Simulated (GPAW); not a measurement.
A self-consistent single point of InP (R3m, 2 atoms in the cell) with GPAW.

Level of theory: LDA (Perdew-Wang 92), GPAW PAW datasets LDA (gpaw-data 1.0.1) (plane waves; GPAW).

The change in words: lattice scaled by 0.98; kpts: 5 5 5 → 19 19 19. Reference geometry:
```xyz
2
Lattice="0.0000 2.9262 2.9262 2.9262 0.0000 2.9262 2.9262 2.9262 0.0000" Properties=species:S:1:pos:R:3 pbc="T T T"
In     0.0289     0.0289     0.0289
P      1.4631     1.4631     1.4631
```

Reference input (self-consistent single point, DFT LDA (Perdew-Wang 92), plane waves, GPAW PAW datasets LDA (gpaw-data 1.0.1)): mode = pw; ecut = 550 eV; xc = LDA; kpts = 5 5 5; mesh shift (steps) = 0 0 0; occupations.name = fermi-dirac; occupations.width = 0.02 eV; nbands = -4; convergence.density = 1e-05 e/electron; convergence.bands = -2; symmetry.symmorphic = false; symmetry.tolerance = 0.0005. This run's input differs from it in these lines:

```diff
@@ -5,5 +5,5 @@
 atoms = Atoms(['In', 'P'],
-              cell=[[0.000000, 2.926195, 2.926195],
-                    [2.926195, 0.000000, 2.926195],
-                    [2.926195, 2.926195, 0.000000]],
+              cell=[[0.000000, 2.867671, 2.867671],
+                    [2.867671, 0.000000, 2.867671],
+                    [2.867671, 2.867671, 0.000000]],
               scaled_positions=[[0.004933, 0.004933, 0.004933],
@@ -14,3 +14,3 @@
             xc='LDA',
-            kpts=(5, 5, 5),
+            kpts=(19, 19, 19),
             occupations={'name': 'fermi-dirac', 'width': 0.02},
```

Output, abridged:

```
     iter     time        total  log10-change:
                         energy   eigst   dens
iter:   1 --:--:--   -10.266182   +0.76
iter:   2 --:--:--   -10.200971   -0.52  -1.13
iter:   3 --:--:--    -9.895206   -1.16  -1.16
iter:   4 --:--:--    -9.892135   -2.49  -1.55
iter:   5 --:--:--    -9.894080c  -2.44  -1.56
iter:   6 --:--:--    -9.879165   -2.83  -2.02
iter:   7 --:--:--    -9.879803   -4.18  -2.54
iter:   8 --:--:--    -9.878577c  -3.55  -2.46
iter:   9 --:--:--    -9.878570c  -4.97  -3.24
iter:  10 --:--:--    -9.878396c  -5.04  -3.33
iter:  11 --:--:--    -9.878381c  -5.45  -3.52
iter:  12 --:--:--    -9.878381c  -6.85  -4.02
iter:  13 --:--:--    -9.878381c  -7.50c -4.11
iter:  14 --:--:--    -9.878380c  -6.88  -4.15
iter:  15 --:--:--    -9.878380c  -8.11c -4.56
iter:  16 --:--:--    -9.878380c  -9.03c -4.73
iter:  17 --:--:--    -9.878380c  -9.81c -4.73
iter:  18 --:--:--    -9.878380c  -8.84c -4.73
iter:  19 --:--:--    -9.878380c  -8.51c -4.71
iter:  20 --:--:--    -9.878380c  -8.93c -4.84
iter:  21 --:--:--    -9.878380c  -8.88c -4.96
iter:  22 --:--:--    -9.878380c  -9.39c -5.03c
Converged after 22 iterations.

Dipole moment: (-3.509677, -3.509677, -3.509677) |e|*Ang

Energy contributions relative to reference atoms: (reference = -169106.896229)

Kinetic:        +24.758283
Potential:      -22.119221
External:        +0.000000
XC:             -12.623707
Entropy (-ST):   -0.000000
Local:           +0.106264
SIC:             +0.000000
--------------------------
Free energy:     -9.878380
Extrapolated:    -9.878380

Showing only first 2 kpts
 Kpt  Band  Eigenvalues  Occupancy
  0     7      5.44843    2.00000
  0     8      5.44843    2.00000
  0     9      6.22416    0.00000
  0    10      9.28295    0.00000

  1     7      5.10300    2.00000
  1     8      5.32659    2.00000
  1     9      6.93189    0.00000
  1    10      9.23680    0.00000

Fermi level: 5.79294

Gap: 0.776 eV
Transition (v -> c):
  (s=0, k=0, n=8, [0.00, 0.00, 0.00]) -> (s=0, k=0, n=9, [0.00, 0.00, 0.00])
No difference between direct/indirect transitions
Energy (eV): -9.87838

Forces in eV/Ang:
  0 In   -0.28850   -0.28850   -0.28850
  1 P     0.28835    0.28835    0.28835

Stress tensor:
    -0.021336    -0.006653    -0.006653
    -0.006653    -0.021336    -0.006653
    -0.006653    -0.006653    -0.021336
Stress (GPa, Voigt): [-3.4184 -3.4184 -3.4184 -1.0659 -1.0659 -1.0659]
```

The run converged in 22 iterations. GPAW prints stress with tension positive. Against the reference run the free energy falls by 10.1 meV/atom, the pressure goes from -1.21 to 3.42 GPa, the largest force goes from 0.437 to 0.500 eV/Å and the gap on the mesh goes from 0.440 to 0.776 eV. The cell and the k-mesh change together, and the reference's 5 5 5 mesh is coarse, so the fall in energy can't be read as the effect of compression: going by the pressures, compression alone would raise the energy.

The starting cell has typed, rounded lattice constants, without a prior relaxation at this level. Its lattice was rescaled by up to half a per cent. One atom was moved a little off its site on purpose. For this run, on top of that: lattice scaled by 0.98. With a pressure of about 3 GPa the cell is away from its equilibrium volume at this level.

Cost on one core of a shared machine: roughly 7 min.
